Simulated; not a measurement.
Here is the system:

End structure of the (10-10) surface of alpha quartz in its 1x1 cell (cut with top plane O, bottom plane O), outermost plane spacing 0.69 Å in the ideal cut:

```
CELL_PARAMETERS angstrom
      5.02113     0.00000     0.00000
      0.00000     5.50951     0.00000
      0.00000     0.00000    27.00000
ATOMIC_POSITIONS crystal
  O  0.34422 0.24959 0.30386
  O  0.99006 0.85132 0.31651
  Si 0.76398 0.70716 0.34422
  Si 0.25097 0.03243 0.33522
  O  0.47358 0.80740 0.34784
  O  0.82306 0.48005 0.37834
  O  0.14704 0.09713 0.39326
  Si 0.99766 0.32274 0.41917
  O  0.19209 0.51899 0.44598
  O  0.78934 0.20750 0.45924
  O  0.55384 0.79876 0.48800
  Si 0.27089 0.66141 0.49664
  Si 0.77089 0.00526 0.50336
  O  0.05384 0.86791 0.51200
  O  0.28934 0.45917 0.54076
  O  0.69209 0.14767 0.55402
  Si 0.49766 0.34392 0.58083
  O  0.64704 0.56953 0.60674
  O  0.32306 0.18662 0.62166
  O  0.97358 0.85926 0.65216
  Si 0.75097 0.63424 0.66478
  Si 0.26398 0.95950 0.65578
  O  0.49006 0.81535 0.68349
  O  0.84422 0.41708 0.69614
```

Slab: 24 atoms, O16Si8, 10.8 Å thick at the start; k 5x5x1, smearing 0.025 eV, dipole-corrected; single point; on the structure that PBE left under its start's symmetry; no spin, no spin-orbit, no U.

**Question.** What electron affinity (the ionisation potential less the bulk band gap) does r2SCAN, at the PBE geometry give?

**Answer.** 3.91 eV

**Question.** Give the surface energy (mean of both faces) at the level r2SCAN, at the PBE geometry.

**Answer.** 2.65 J/m²

**Question.** Give the ionisation potential (bulk valence edge below the top vacuum level) at the level r2SCAN, at the PBE geometry.

**Answer.** 10.23 eV
